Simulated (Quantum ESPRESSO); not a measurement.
Worked example: self-consistent single point of graphite (C, P6_3/mmc, 4 atoms in the cell) in Quantum ESPRESSO

Level of theory: PBE, PSlibrary PAW (PBE) pseudopotentials (plane waves; Quantum ESPRESSO 7.5).

Input:

```fortran
&CONTROL
   calculation = 'scf'
   prefix = 'run'
   outdir = './work'
   pseudo_dir = './'
   tprnfor = .true.
   tstress = .true.
/
&SYSTEM
   ibrav = 4
   celldm(1) = 4.64872626
   celldm(3) = 2.7276422785
   nat = 4
   ntyp = 1
   ecutwfc = 45
   ecutrho = 360
   occupations = 'smearing'
   smearing = 'gaussian'
   degauss = 0.0099958
/
&ELECTRONS
   conv_thr = 1.0d-10
   mixing_beta = 0.5
/
ATOMIC_SPECIES
C     12.0110  C.pbe-n-kjpaw_psl.1.0.0.UPF
ATOMIC_POSITIONS {crystal}
C     0.00000000    0.00000000    0.25000000
C     0.00000000    0.00000000    0.75000000
C     0.33333333    0.66666667    0.25000000
C     0.66666667    0.33333333    0.75000000
K_POINTS {automatic}
15 15 5  0 0 0
```

Log, with long lists cut:

```
     file C.pbe-n-kjpaw_psl.1.0.0.UPF: wavefunction(s)  2S 2P renormalized
     G-vector sticks info
     --------------------
     sticks:   dense  smooth     PW     G-vecs:    dense   smooth      PW
     Sum         535     265     85                27359     9607    1783

     bravais-lattice index     =            4
     lattice parameter (alat)  =       4.6487  a.u.
     unit-cell volume          =     237.3121 (a.u.)^3
     number of atoms/cell      =            4
     number of atomic types    =            1
     number of electrons       =        16.00
     number of Kohn-Sham states=           12
     kinetic-energy cutoff     =      45.0000  Ry
     charge density cutoff     =     360.0000  Ry
     scf convergence threshold =      1.0E-10
     mixing beta               =       0.5000
     number of iterations used =            8  plain     mixing
     Exchange-correlation= SLA  PW   PBX  PBC
                           (   1   4   3   4   0   0   0)

     crystal axes: (cart. coord. in units of alat)
               a(1) = (   1.000000   0.000000   0.000000 )
               a(2) = (  -0.500000   0.866025   0.000000 )
               a(3) = (   0.000000   0.000000   2.727642 )

     reciprocal axes: (cart. coord. in units 2 pi/alat)
               b(1) = (  1.000000  0.577350 -0.000000 )
               b(2) = (  0.000000  1.154701  0.000000 )
               b(3) = (  0.000000 -0.000000  0.366617 )

     ./C.pbe-n-kjpaw_psl.1.0.0.UPF
     Pseudo is Projector augmented-wave + core cor, Zval =  4.0
     Shape of augmentation charge: PSQ
     Using radial grid of 1073 points,  4 beta functions with:
     Q(r) pseudized with 0 coefficients

     atomic species   valence    mass     pseudopotential
     C                 4.00    12.01100     C ( 1.00)

     24 Sym. Ops., with inversion, found (12 have fractional translation)

   Cartesian axes

     site n.     atom                  positions (alat units)
         1        C      tau(   1) = (   0.0000000   0.0000000   0.6819106  )
         2        C      tau(   2) = (   0.0000000   0.0000000   2.0457317  )
         3        C      tau(   3) = (  -0.0000000   0.5773503   0.6819106  )
         4        C      tau(   4) = (   0.5000000   0.2886751   2.0457317  )

     number of k points=    81  Gaussian smearing, width (Ry)=  0.0100
                       cart. coord. in units 2pi/alat
        k(    1) = (   0.0000000   0.0000000   0.0000000), wk =   0.0017778
        k(    2) = (   0.0000000   0.0000000   0.0733234), wk =   0.0035556
        k(    3) = (   0.0000000   0.0000000   0.1466468), wk =   0.0035556
   [... 78 lines left out ...]

     Dense  grid:    27359 G-vectors     FFT dimensions: (  30,  30,  80)

     Smooth grid:     9607 G-vectors     FFT dimensions: (  20,  20,  60)

     Initial potential from superposition of free atoms

     starting charge      15.9998, renormalised to      16.0000

     Self-consistent Calculation

     iteration #  1     ecut=    45.00 Ry     beta= 0.50
     Davidson diagonalization with overlap
     ethr =  1.00E-02,  avg # of iterations =  2.8

     total energy              =     -73.76013425 Ry
     estimated scf accuracy    <       0.37035861 Ry

     iteration #  2     ecut=    45.00 Ry     beta= 0.50
     Davidson diagonalization with overlap
     ethr =  2.31E-03,  avg # of iterations =  2.2

     total energy              =     -73.76334202 Ry
     estimated scf accuracy    <       0.03945743 Ry

     iteration #  3     ecut=    45.00 Ry     beta= 0.50
     Davidson diagonalization with overlap
     ethr =  2.47E-04,  avg # of iterations =  5.0

     total energy              =     -73.76965094 Ry
     estimated scf accuracy    <       0.00107373 Ry

   [... 3 blocks of this kind left out ...]

     iteration #  7     ecut=    45.00 Ry     beta= 0.50
     Davidson diagonalization with overlap
     ethr =  1.10E-10,  avg # of iterations =  2.9

     total energy              =     -73.76974557 Ry
     estimated scf accuracy    <          5.1E-10 Ry

     iteration #  8     ecut=    45.00 Ry     beta= 0.50
     Davidson diagonalization with overlap
     ethr =  3.18E-12,  avg # of iterations =  2.6

     End of self-consistent calculation

          k = 0.0000 0.0000 0.0000 (  1179 PWs)   bands (ev):

   -12.6518 -12.3527  -1.5028   0.4600   4.0320   4.0320   4.0503   4.0503
    11.3172  15.4408  15.4408  15.4927

          k = 0.0000 0.0000 0.0733 (  1179 PWs)   bands (ev):

   -12.6249 -12.3830  -1.3438   0.2324   4.0337   4.0337   4.0485   4.0485
    11.8014  15.4455  15.4463  15.4875

   [... 79 blocks of this kind left out ...]

     the Fermi energy is     7.0512 ev

!    total energy              =     -73.76974557 Ry
     estimated scf accuracy    <          9.4E-11 Ry
     smearing contrib. (-TS)   =      -0.00010354 Ry
     internal energy E=F+TS    =     -73.76964203 Ry

     The total energy is F=E-TS. E is the sum of the following terms:
     one-electron contribution =     -10.21740431 Ry
     hartree contribution      =      13.53298641 Ry
     xc contribution           =     -18.58342801 Ry
     ewald contribution        =     -33.83332650 Ry
     one-center paw contrib.   =     -24.66846963 Ry

     convergence has been achieved in   8 iterations

     Forces acting on atoms (cartesian axes, Ry/au):

     atom    1 type  1   force =     0.00000000    0.00000000    0.00000000
   [... zero for the other atoms too ...]

     Total force =     0.000000     Total SCF correction =     0.000000

          total   stress  (Ry/bohr**3)                   (kbar)     P=       32.38
   0.00021567  -0.00000000   0.00000000           31.73       -0.00        0.00
  -0.00000000   0.00021567  -0.00000000           -0.00       31.73       -0.00
   0.00000000   0.00000000   0.00022905            0.00        0.00       33.69

   JOB DONE.
```

The run converged in 8 iterations.

The starting cell has typed, rounded lattice constants, without a prior relaxation at this level. With a pressure of about 3 GPa the cell is away from its equilibrium volume at this level. PBE without a dispersion correction lacks the van der Waals attraction that holds graphite's layers together, so the stress along c isn't a guide to the real layer spacing.
